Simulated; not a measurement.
Consider a periodic stack without vacuum, rock-salt HfC (0 0 1) on alpha cristobalite (0 0 1) (film strained to the substrate, started from cuts of the bulks and a machine-learned relaxation; slabs Si14O32 and C20Hf20, which can lie off the formulas): substrate slab Si14O32, film C20Hf20, surface cells [[-1, 1], [-1, -1]] and [[-3, -1], [-1, -2]], film strained by -2.3 and -2.3 %, outermost planes O/O and CHf/CHf as cut, which need not be the usual terminations and can put a slab off its formula. Its start:

```yaml
crystal:
  lattice:
    - [7.18852, 0.00000, 0.07438]
    - [0.00000, 7.18852, 0.00794]
    - [1.14988, -1.47093, 23.99893]
  atoms:
    - { symbol: Si, position: [0.21919, 0.99036, 0.24820] }
    - { symbol: Si, position: [0.70477, 0.53154, 0.22922] }
    - { symbol: Si, position: [0.77021, 0.97840, 0.09132] }
    - { symbol: Si, position: [0.27095, 0.44187, 0.08832] }
    - { symbol: Si, position: [0.46659, 0.78188, 0.15462] }
    - { symbol: Si, position: [0.99821, 0.22462, 0.17329] }
    - { symbol: Si, position: [0.47139, 0.27580, 0.30668] }
    - { symbol: Si, position: [0.94135, 0.75399, 0.32210] }
    - { symbol: O, position: [0.39946, 0.08327, 0.27639] }
    - { symbol: O, position: [0.81211, 0.65393, 0.27623] }
    - { symbol: O, position: [0.29130, 0.86433, 0.19334] }
    - { symbol: O, position: [0.83968, 0.38310, 0.19165] }
    - { symbol: O, position: [0.56301, 0.95988, 0.12415] }
    - { symbol: O, position: [0.16939, 0.31914, 0.13679] }
    - { symbol: O, position: [0.62211, 0.67876, 0.18839] }
    - { symbol: O, position: [0.07992, 0.15290, 0.23024] }
    - { symbol: O, position: [0.43087, 0.32138, 0.05050] }
    - { symbol: O, position: [0.77923, 0.77988, 0.05300] }
    - { symbol: O, position: [0.53264, 0.42160, 0.25982] }
    - { symbol: O, position: [0.11729, 0.85256, 0.29088] }
    - { symbol: O, position: [0.81657, 0.13916, 0.04737] }
    - { symbol: O, position: [0.11120, 0.51328, 0.04900] }
    - { symbol: O, position: [0.37770, 0.62679, 0.11242] }
    - { symbol: O, position: [0.91437, 0.03771, 0.14046] }
    - { symbol: Si, position: [0.14607, 0.01939, 0.53960] }
    - { symbol: Si, position: [0.65055, 0.65598, 0.53549] }
    - { symbol: Si, position: [0.70873, 0.09013, 0.38817] }
    - { symbol: Si, position: [0.18892, 0.51092, 0.38963] }
    - { symbol: Si, position: [0.41156, 0.83504, 0.44486] }
    - { symbol: Si, position: [0.93333, 0.33150, 0.48048] }
    - { symbol: O, position: [0.29887, 0.13484, 0.57532] }
    - { symbol: O, position: [0.70187, 0.84822, 0.57184] }
    - { symbol: O, position: [0.23467, 0.93296, 0.47998] }
    - { symbol: O, position: [0.81993, 0.50711, 0.51394] }
    - { symbol: O, position: [0.51844, 0.00379, 0.41523] }
    - { symbol: O, position: [0.11727, 0.41756, 0.44763] }
    - { symbol: O, position: [0.55402, 0.72146, 0.48038] }
    - { symbol: O, position: [0.99110, 0.18039, 0.52575] }
    - { symbol: O, position: [0.30107, 0.35667, 0.34863] }
    - { symbol: O, position: [0.83561, 0.91603, 0.36210] }
    - { symbol: O, position: [0.50299, 0.54077, 0.57434] }
    - { symbol: O, position: [0.08248, 0.83815, 0.57436] }
    - { symbol: O, position: [0.65460, 0.22738, 0.34009] }
    - { symbol: O, position: [0.00907, 0.59069, 0.36050] }
    - { symbol: O, position: [0.33113, 0.68319, 0.40011] }
    - { symbol: O, position: [0.81010, 0.21715, 0.43552] }
    - { symbol: C, position: [0.85567, 0.37827, 0.76201] }
    - { symbol: C, position: [0.45604, 0.57719, 0.76290] }
    - { symbol: C, position: [0.65504, 0.97747, 0.76252] }
    - { symbol: C, position: [0.25507, 0.17838, 0.76269] }
    - { symbol: C, position: [0.05572, 0.77874, 0.76238] }
    - { symbol: C, position: [0.77787, 0.65550, 0.66745] }
    - { symbol: C, position: [0.37529, 0.85799, 0.66733] }
    - { symbol: C, position: [0.57789, 0.25518, 0.66670] }
    - { symbol: C, position: [0.17274, 0.46202, 0.66619] }
    - { symbol: C, position: [0.97071, 0.06288, 0.66798] }
    - { symbol: C, position: [0.81215, 0.42138, 0.95785] }
    - { symbol: C, position: [0.41983, 0.61915, 0.95843] }
    - { symbol: C, position: [0.61190, 0.01464, 0.95563] }
    - { symbol: C, position: [0.21111, 0.21456, 0.95572] }
    - { symbol: C, position: [0.01918, 0.81969, 0.95624] }
    - { symbol: C, position: [0.73533, 0.69826, 0.86087] }
    - { symbol: C, position: [0.33459, 0.89764, 0.86171] }
    - { symbol: C, position: [0.53466, 0.29780, 0.86145] }
    - { symbol: C, position: [0.13548, 0.49904, 0.86109] }
    - { symbol: C, position: [0.93384, 0.09921, 0.86120] }
    - { symbol: Hf, position: [0.75539, 0.68017, 0.76052] }
    - { symbol: Hf, position: [0.35645, 0.87692, 0.76055] }
    - { symbol: Hf, position: [0.55466, 0.27491, 0.76080] }
    - { symbol: Hf, position: [0.15752, 0.48081, 0.76080] }
    - { symbol: Hf, position: [0.95514, 0.07566, 0.76095] }
    - { symbol: Hf, position: [0.87536, 0.35818, 0.66542] }
    - { symbol: Hf, position: [0.47420, 0.55475, 0.65715] }
    - { symbol: Hf, position: [0.67717, 0.94706, 0.65211] }
    - { symbol: Hf, position: [0.28006, 0.15791, 0.65832] }
    - { symbol: Hf, position: [0.07729, 0.76461, 0.65405] }
    - { symbol: Hf, position: [0.72038, 0.72397, 0.97270] }
    - { symbol: Hf, position: [0.31526, 0.91767, 0.95747] }
    - { symbol: Hf, position: [0.50974, 0.31907, 0.96925] }
    - { symbol: Hf, position: [0.11395, 0.51829, 0.96681] }
    - { symbol: Hf, position: [0.90756, 0.12294, 0.96694] }
    - { symbol: Hf, position: [0.83288, 0.40080, 0.86387] }
    - { symbol: Hf, position: [0.43829, 0.59639, 0.86384] }
    - { symbol: Hf, position: [0.63641, 0.99869, 0.86301] }
    - { symbol: Hf, position: [0.23288, 0.20094, 0.86256] }
    - { symbol: Hf, position: [0.03196, 0.79784, 0.86295] }
```

The start was prepared with a machine-learned potential, and the result is one local minimum, with the in-plane cell held and forces under 0.04 eV/Å; the film can end far from its bulk form.

The numbers are results of PBE (plane waves to 420 eV, PAW), not measurements. No spin–orbit coupling; the runs are not spin-polarised; PBE gaps are too small against experiment. Its k-point mesh 4×4×1, Fermi–Dirac width 0.05 eV.

Q: Predict the relaxed interface.

A: The interface area is 51.7 Å², the period is 23.97 Å and the heights between the nearest atoms of the two slabs at the two interfaces comes out as 1.75 and 1.81 Å. The Hf–Si contacts across the interfaces within 1.22 times the sum of covalent radii comes out as 8, mean 3.31 Å and the Hf–O contacts across the interfaces within 1.22 times the sum of covalent radii is 8, mean 1.97 Å.
